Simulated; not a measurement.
# Element substitutions in SrZrO3

Base system: SrZrO3 (space group I4/mcm, No. 140; a = 5.7365 Å, c = 8.3236 Å; a cell from a computed database, its experimental status unchecked).

Each row replaces one element on all its sites; cell and atoms are relaxed.

Method: PBEsol, no spin-orbit coupling.

```tsv
change	band gap	density
base	3.71 eV	5.50 g/cm³
Zr → Be	zero	___
Sr → Be	0.84 eV	4.15 g/cm³
Zr → Mo	zero	6.24 g/cm³
```

What belongs in the blanks?


- Zr → Be, density: 4.85 g/cm³

Other magnetic orders, which the real material may have, were not ruled out. Whether these cells are dynamically stable was not tested. As relaxed here, ZrBeO3 is a hypothetical phase, not in the database extracts checked. For SrBeO3 and SrMoO3 in this form, whether it has been made was not checked. No Hubbard U is applied, and correlation can decide whether such a compound is a metal. Spin-polarised in the final run: SrBeO3; the other runs are not. SrBeO3 (to Pm-3m) changed shape or symmetry markedly on relaxing and may have left the parent's structure type.
